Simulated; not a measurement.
An input (DFT with PBEsol, PAW potentials and a 420 eV plane-wave cutoff, scalar-relativistic without spin-orbit coupling):

Input:
```yaml
crystal:
  lattice:
    - [4.0181771769, 0, 0]
    - [2.0090885884, 3.4798435121, 0]
    - [2.0090885884, -1.1599478374, 3.3375770237]
  atoms:
    - { symbol: As, position: [0, 0, 0] }
    - { symbol: Y, position: [0, 0.5, 0.5] }
basis: { ecutwfc: 420, ecutrho_ratio: 4, xc_grid: 2, fft_grid_basis: typed }
kpoints: { mp_grid: { grid: [17, 17, 17] } }
hamiltonian:
  xc: pbesol
  dispersion: none
  pseudopotentials: { kind: paw }
scf: { occupations: { method: fermi_dirac, width: 0.1 } }
relax: { f_tol: 0.005, max_steps: 50, cell: { stress_tol: 0.01, fix: [a, b, gamma] } }
output: { forces: true, stress: true }
checkpoint: { write: state.ck, write_every: 1000 }
```

Q: Which symmetry and how many k-points will the program report, and about how many plane waves at Γ?

A: Space group R-3m (ITA 166) with 12 operations, k-points 489 of 4913, and 917 plane waves at Γ.

Q: And the final pressure?

A: 1.12 GPa (compression positive).

The cells carry an imposed strain or load. Whether these cells are dynamically stable was not tested. All final runs are without spin polarisation. The cell was made from YAs in the rock salt structure (space group Fm-3m, No. 225; a model cell) by this change: biaxial strain −1.14 %, plane normal [111], relaxed out of plane.
